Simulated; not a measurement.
**The (510) surface of germanium (in the relaxation 2 Ge–Ge bonds formed), started unpaired: 0 pairs of surface atoms bonded before relaxation, no caps (bottom of the slab: surface atoms paired from the start, H on every dangling bond left, free)**

Computed with PBE (plane waves to 420 eV, PAW).

Set-up: 44 atoms, 11.6 Å thick at the start with caps and adatoms (thin: gaps and levels are the slab's own); mesh 5x2x1; 0.025 eV smearing; dipole correction on; 6 atoms held, the rest relaxed; no symmetry held; no spin (no spin-polarised run to compare, though such a face may carry moments), no spin-orbit, no U. The slab shows no gap over 0.04 eV on its mesh. In PBE it is, or lies within 0.01 eV a 1x1 cell of, the lowest of the 2 structures of its composition computed so far; larger cells were not tried.

The work function of the top face is 4.70 eV. The energy released by relaxation is 2.95 eV and the cost is roughly 2.8 core-hours.
